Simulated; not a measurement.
A 64-atom cell of O on the N site + O on the N site in rock-salt TiN, charge 0, off equilibrium (a step of a relaxation). Calculation: PBE, PAW (plane waves to 420 eV). 4×4×4 shifted k-points, no spin polarisation. The relaxation began from host sites. No random moves were made, so the site's symmetry is held.

```
64
Lattice="8.494 0.000 0.000 0.000 8.494 0.000 0.000 0.000 8.494" Properties=species:S:1:pos:R:3 pbc="T T T"
Ti     0.000    -0.163    -0.163
Ti     0.000     2.287     2.287
Ti     2.277     0.005     2.118
Ti     2.277     2.118     0.005
O      0.000     0.034     2.090
O      0.000     2.090     0.034
N      2.089     0.013     0.013
N      2.089     2.110     2.110
Ti     0.000    -0.009     4.379
Ti     0.000     2.132     6.238
Ti     2.130     0.005     6.372
Ti     2.130     2.119     4.245
N      0.000    -0.004     6.372
N      0.000     2.128     4.246
N      2.108    -0.001     4.227
N      2.108     2.125     6.390
Ti     0.000     4.379    -0.009
Ti     0.000     6.238     2.132
Ti     2.130     4.245     2.119
Ti     2.130     6.372     0.005
N      0.000     4.246     2.128
N      0.000     6.372    -0.004
N      2.108     4.227    -0.001
N      2.108     6.390     2.125
Ti     0.000     4.266     4.266
Ti     0.000     6.351     6.351
Ti     2.111     4.238     6.380
Ti     2.111     6.380     4.238
N      0.000     4.229     6.388
N      0.000     6.388     4.229
N      2.128     4.251     4.251
N      2.128     6.366     6.366
Ti     4.247    -0.021    -0.021
Ti     4.247     2.144     2.144
Ti     6.217     0.005     2.118
Ti     6.217     2.118     0.005
N      4.247     0.000     2.124
N      4.247     2.124     0.000
N      6.405     0.013     0.013
N      6.405     2.110     2.110
Ti     4.247     0.002     4.263
Ti     4.247     2.122     6.354
Ti     6.364     0.005     6.372
Ti     6.364     2.119     4.245
N      4.247    -0.006     6.366
N      4.247     2.129     4.251
N      6.386    -0.001     4.227
N      6.386     2.125     6.390
Ti     4.247     4.263     0.002
Ti     4.247     6.354     2.122
Ti     6.364     4.245     2.119
Ti     6.364     6.372     0.005
N      4.247     4.251     2.129
N      4.247     6.366    -0.006
N      6.386     4.227    -0.001
N      6.386     6.390     2.125
Ti     4.247     4.250     4.250
Ti     4.247     6.367     6.367
Ti     6.383     4.238     6.380
Ti     6.383     6.380     4.238
N      4.247     4.249     6.368
N      4.247     6.368     4.249
N      6.365     4.251     4.251
N      6.365     6.366     6.366
```

Which atoms (counted from 1) feel the largest forces, and how much energy is released by the end of this relaxation?


```
atom     Fx     Fy     Fz  size (eV/Å)
----  -----  -----  -----  -----------
Ti1    0.00   1.32   1.32         1.86
Ti2    0.00  -1.32  -1.32         1.86
Ti3   -1.02   0.03  -0.03         1.02
Ti4   -1.02  -0.03   0.03         1.02
Ti35   1.02   0.03  -0.03         1.02
Ti36   1.02  -0.03   0.03         1.02
```
Relaxation lowers the energy by 0.34 eV.
